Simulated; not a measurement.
**One base run on CrCuO2 (R-3m, 4 atoms in the cell) and variants with one or two settings moved**

```yaml
crystal:
  lattice:
    - [1.51347, 0.87380, 5.70679]
    - [-1.51347, 0.87380, 5.70679]
    - [0.00000, -1.74760, 5.70679]
  atoms:
    - { symbol: Cu, position: [0.00000, 0.00000, 0.00000] }
    - { symbol: Cr, position: [0.50000, 0.50000, 0.50000], spin: 3.0 }
    - { symbol: O, position: [0.10660, 0.10660, 0.10660] }
    - { symbol: O, position: [0.89340, 0.89340, 0.89340] }
```
(The spins are starting values, not results.)

Base run A: the program with PBE+U, PAW files, self-consistent single point.

Its settings: basis.ecutwfc = 420 eV; kpoints.mp_grid.grid = 9 9 9; hamiltonian.xc = pbe; hamiltonian.pseudopotentials = {kind: paw} (the program's default PAW files); hamiltonian.hubbard.sites = [{species: Cr, l: d, u_eff: 3.7}] eV; hamiltonian.hubbard.projectors = ortho-atomic; magnetization.spin_polarized = true; scf.occupations.method = cold; scf.occupations.width = 0.2 eV.

The starting cell was generated: these elements placed on a structure prototype, without a prior relaxation; it need not be a known phase or ordering of this composition. Its lattice was rescaled by a random factor within 2.5 % of one. With one magnetic atom in the cell only a parallel order is possible. With U or open f shells several self-consistent states can exist. The program's pressure includes its estimate of the finite-basis (Pulay) stress.

ΔF is the free energy per atom less that of run A. A dash stands where there is no value to compare (another energy zero or no entropy term, no result, no spin, no clean gap, or a mesh too coarse for one). Absolute energies have different zeros for different potentials, functionals, Hubbard and dispersion terms and are not compared across them.

These are the values that this program gave, and no reference: magnets with a U can end in a higher state.

```csv
run,change,ΔF (meV/atom),pressure (GPa),largest force (eV/Å),gap on the mesh (eV),size of the net moment (μB/atom),Hubbard energy (eV/atom),k-points
A,base,0.00,1.12,0.664,1.372,0.75,0.484,85
B,hamiltonian.xc: pbe → rpbe [RPBE+U],–,6.20,0.674,1.357,0.75,0.480,85
C,scf.occupations.width: 0.2 eV → 0.025 eV,0.00,1.12,0.664,1.372,0.75,0.484,85
D,kpoints.mp_grid.grid: 9 9 9 → 4 4 4,2.8,1.31,0.672,1.584,0.75,0.484,13
E,"hamiltonian.hubbard.sites: [{species: Cr, l: d, u_eff: 3.7}] eV → [{species: Cr, l: d, u_eff: 1.0}] eV",–,-0.98,0.817,1.251,0.75,0.140,85
F,scf.mixing.algorithm: default (the program chose MSR1) → broyden; scf.mixing.beta_mag: default → 1,0.00,1.12,0.664,1.373,0.75,0.484,85
G,scf.mixing.preconditioner: default (the program chose none) → local_kerker,0.00,1.12,0.664,1.373,0.75,0.484,85
```

Run E against A: The pressure goes from 1.12 to -0.98 GPa, the largest force goes from 0.664 to 0.817 eV/Å, the gap on the mesh goes from 1.372 to 1.251 eV and the size of the net moment stays at 0.75 μB/atom.

Run B against A: The pressure goes from 1.12 to 6.20 GPa, the largest force moves little (0.664 to 0.674 eV/Å), the gap on the mesh goes from 1.372 to 1.357 eV and the size of the net moment stays at 0.75 μB/atom.

Keys are those of the program.
